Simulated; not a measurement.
A 53-atom cell of Mo vacancy + Ru on the Mo site in bcc Mo, charge 0, off equilibrium (a step of a relaxation). Method: PBE, PAW (plane waves to 420 eV). 4×4×4 shifted k-points, no spin polarisation. The relaxation began from host sites. No random moves were made, so the site's symmetry is held.

```
53
Lattice="9.482 0.000 0.000 0.000 9.482 0.000 0.000 0.000 9.482" Properties=species:S:1:pos:R:3 pbc="T T T"
Ru     1.584     1.584     1.584
Mo    -0.007    -0.007     3.088
Mo     1.568     1.568     4.698
Mo     0.006     0.006     6.385
Mo     1.540     1.540     7.982
Mo    -0.007     3.088    -0.007
Mo     1.568     4.698     1.568
Mo    -0.032     3.152     3.152
Mo     1.546     4.732     4.732
Mo     0.006     3.127     6.340
Mo     1.558     4.728     7.927
Mo     0.006     6.385     0.006
Mo     1.540     7.982     1.540
Mo     0.006     6.340     3.127
Mo     1.558     7.927     4.728
Mo     0.004     6.344     6.344
Mo     1.557     7.947     7.947
Mo     3.088    -0.007    -0.007
Mo     4.698     1.568     1.568
Mo     3.152    -0.032     3.152
Mo     4.732     1.546     4.732
Mo     3.127     0.006     6.340
Mo     4.728     1.558     7.927
Mo     3.152     3.152    -0.032
Mo     4.732     4.732     1.546
Mo     3.151     3.151     3.151
Mo     4.756     4.756     4.756
Mo     3.128     3.128     6.347
Mo     4.755     4.755     7.922
Mo     3.127     6.340     0.006
Mo     4.728     7.927     1.558
Mo     3.128     6.347     3.128
Mo     4.755     7.922     4.755
Mo     3.124     6.343     6.343
Mo     4.740     7.917     7.917
Mo     6.385     0.006     0.006
Mo     7.982     1.540     1.540
Mo     6.340     0.006     3.127
Mo     7.927     1.558     4.728
Mo     6.344     0.004     6.344
Mo     7.947     1.557     7.947
Mo     6.340     3.127     0.006
Mo     7.927     4.728     1.558
Mo     6.347     3.128     3.128
Mo     7.922     4.755     4.755
Mo     6.343     3.124     6.343
Mo     7.917     4.740     7.917
Mo     6.344     6.344     0.004
Mo     7.947     7.947     1.557
Mo     6.343     6.343     3.124
Mo     7.917     7.917     4.740
Mo     6.347     6.347     6.347
Mo     7.938     7.938     7.938
```

Problem. Which atoms (counted from 1) feel the largest forces, and how much energy is released from this frame to the end of the relaxation?

Solution. 
```tsv
atom	Fx	Fy	Fz	size (eV/Å)
Mo5	0.30	0.30	-0.49	0.65
Mo13	0.30	-0.49	0.30	0.65
Mo37	-0.49	0.30	0.30	0.65
Mo17	0.26	-0.39	-0.39	0.62
Mo41	-0.39	0.26	-0.39	0.62
Mo49	-0.39	-0.39	0.26	0.62
```
From this frame to the end, the energy falls by 0.41 eV. This step overshot and lies above the start: from the host sites, the whole relaxation releases only 0.08 eV.
